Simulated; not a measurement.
## KZnF3: response to strain

The reference is KZnF₃ in the cubic perovskite structure (space group Pm-3m, No. 221; a = 4.127 Å).

Strains are applied to the cell and any free atomic positions relax.

All numbers come from PBE (PAW, no SOC).

| isotropic strain (%) | pressure (GPa) |
|---|---|
| -3 | 7.9 |
| -2.4 | 6.1 |
| -1.8 | 4.3 |
| -1.2 | 2.8 |
| -0.6 | ? |
| 0 | 0.0 |

Problem. Fit P = P₀ − Bδ + Cδ² with δ = (1 + ε)³ − 1 to the rows shown and predict the withheld row.

Solution. Least squares on the printed values gives P₀ = 0.0 GPa, B = 68.9 GPa, C = 247 GPa (largest residual 0.1 GPa); this predicts 1.3 GPa, and the run gives 1.3 GPa, in agreement.

No phonon test of stability was made. Many cubic perovskites are stable only at high temperature; tilts and polar distortions were not tested.
